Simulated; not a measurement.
The parent structure is ZnS in the wurtzite structure (space group P6_3mc, No. 186; a = 3.845 Å, c = 6.306 Å). Axes: x lies along a and z along c of the hexagonal cell.

Method: PBE (plane waves to 420 eV, PAW, without spin-orbit coupling).

Strains are applied to the cell and any free atomic positions relax; under biaxial strain the out-of-plane vector relaxes too.

One change was made to it. Results:

| quantity | base | after |
|---|---|---|
| valence-band top at Γ (three highest levels, from the VBM) | 0.00, 0.00, -0.07 eV | 0.00, -0.04, -0.16 eV |
| band gap | 2.08 eV | 2.03 eV |

What was done to the base?
(A) uniaxial strain ε_zz = −0.82 %
(B) tensor shear ε_yz = +1.84 %
(C) biaxial strain −0.57 %, plane normal [001], relaxed out of plane

B, tensor shear ε_yz = +1.84 %. For comparison, the band gap in the other runs: biaxial strain −0.57 %, plane normal [001], relaxed out of plane gives 2.09 eV; uniaxial strain ε_zz = −0.82 % gives 2.14 eV.

Stability against distortions was not tested.

The program is an electronic-structure code.
